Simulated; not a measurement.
# tetragonal ZrO2 (0 0 1) on diamond (0 0 1), surface atoms of the substrate counted as paired (film strained to the substrate, faces as cut)

A periodic stack without vacuum, tetragonal ZrO2 (0 0 1) on diamond (0 0 1), surface atoms of the substrate counted as paired (film strained to the substrate, faces as cut): substrate slab C32, film Zr5O12, surface cells [[0, -1], [2, 1]] and [[0, 1], [-1, 0]], film strained by -1.4 and -1.4 %, faces C/C and O/O as cut (like faces can put a slab off its formula).

The start was prepared with a machine-learned potential, and the stack was then relaxed without spin polarisation, with the in-plane cell held and forces under 0.04 eV/Å. With spin polarisation, force components of 0.27 eV/Å appear on surface carbons, so this is not a minimum of the lower, magnetic state. The film's outermost oxygens have gone over to the diamond, where they bridge surface carbons and no longer bond to Zr.

All values below come from PBE (plane waves to 420 eV, PAW). No spin–orbit coupling; PBE gaps are too small against experiment. Its k-point mesh 7×7×1, Fermi–Dirac width 0.05 eV.

| Quantity | Value |
|---|---|
| interface area | 12.8 Å² |
| period | 32.90 Å |
| gaps between the outermost planes at the two interfaces | 0.85 and 0.85 Å |
| C–O contacts across the interfaces within 1.22 times the sum of covalent radii | 4, mean 1.43 Å |
| spin-polarised check at this geometry | antiparallel site moments, zero in total; energy -0.14 eV against the run without spin |

```yaml
crystal:
  lattice:
    - [3.57153, -0.00002, 0.03097]
    - [-0.00014, 3.57144, 0.03109]
    - [-1.23040, 0.56806, 32.89420]
  atoms:
    - { symbol: C, position: [0.08133, 0.04406, 0.06858] }
    - { symbol: C, position: [0.58136, 0.54401, 0.06858] }
    - { symbol: C, position: [0.30327, 0.32136, 0.04392] }
    - { symbol: C, position: [0.84642, 0.77852, 0.04392] }
    - { symbol: C, position: [0.59594, 0.03079, 0.12380] }
    - { symbol: C, position: [0.09582, 0.53090, 0.12336] }
    - { symbol: C, position: [0.83567, 0.28423, 0.09661] }
    - { symbol: C, position: [0.34185, 0.79039, 0.09661] }
    - { symbol: C, position: [0.11024, 0.01782, 0.17791] }
    - { symbol: C, position: [0.61025, 0.51782, 0.17791] }
    - { symbol: C, position: [0.35275, 0.27464, 0.15079] }
    - { symbol: C, position: [0.85341, 0.77399, 0.15079] }
    - { symbol: C, position: [0.62459, 0.00482, 0.23220] }
    - { symbol: C, position: [0.12461, 0.50480, 0.23218] }
    - { symbol: C, position: [0.86732, 0.26120, 0.20506] }
    - { symbol: C, position: [0.36753, 0.76142, 0.20506] }
    - { symbol: C, position: [0.13885, 0.99170, 0.28647] }
    - { symbol: C, position: [0.63906, 0.49192, 0.28647] }
    - { symbol: C, position: [0.38178, 0.24831, 0.25934] }
    - { symbol: C, position: [0.88179, 0.74830, 0.25933] }
    - { symbol: C, position: [0.65299, 0.97915, 0.34073] }
    - { symbol: C, position: [0.15364, 0.47849, 0.34073] }
    - { symbol: C, position: [0.89614, 0.23530, 0.31362] }
    - { symbol: C, position: [0.39615, 0.73531, 0.31362] }
    - { symbol: C, position: [0.16457, 0.96278, 0.39491] }
    - { symbol: C, position: [0.67073, 0.46896, 0.39491] }
    - { symbol: C, position: [0.41058, 0.22226, 0.36816] }
    - { symbol: C, position: [0.91047, 0.72236, 0.36773] }
    - { symbol: C, position: [0.66014, 0.97489, 0.44761] }
    - { symbol: C, position: [0.20298, 0.43173, 0.44761] }
    - { symbol: C, position: [0.92510, 0.20916, 0.42295] }
    - { symbol: C, position: [0.42507, 0.70916, 0.42295] }
    - { symbol: Zr, position: [0.46392, 0.69405, 0.58181] }
    - { symbol: Zr, position: [0.99330, 0.17452, 0.66406] }
    - { symbol: O, position: [0.95670, 0.70036, 0.55282] }
    - { symbol: O, position: [0.98174, 0.68154, 0.63426] }
    - { symbol: O, position: [0.43853, 0.19711, 0.47345] }
    - { symbol: O, position: [0.47343, 0.18720, 0.61059] }
    - { symbol: Zr, position: [0.51473, 0.65270, 0.74564] }
    - { symbol: Zr, position: [0.03685, 0.13377, 0.82722] }
    - { symbol: O, position: [0.00665, 0.66111, 0.71512] }
    - { symbol: O, position: [0.02867, 0.63978, 0.79687] }
    - { symbol: O, position: [0.50091, 0.16653, 0.69443] }
    - { symbol: O, position: [0.52308, 0.14544, 0.77617] }
    - { symbol: Zr, position: [0.55848, 0.59161, 0.90951] }
    - { symbol: O, position: [0.05091, 0.60404, 0.88075] }
    - { symbol: O, position: [0.06809, 0.55626, 0.01807] }
    - { symbol: O, position: [0.54471, 0.11565, 0.85702] }
    - { symbol: O, position: [0.56551, 0.08605, 0.93850] }
```
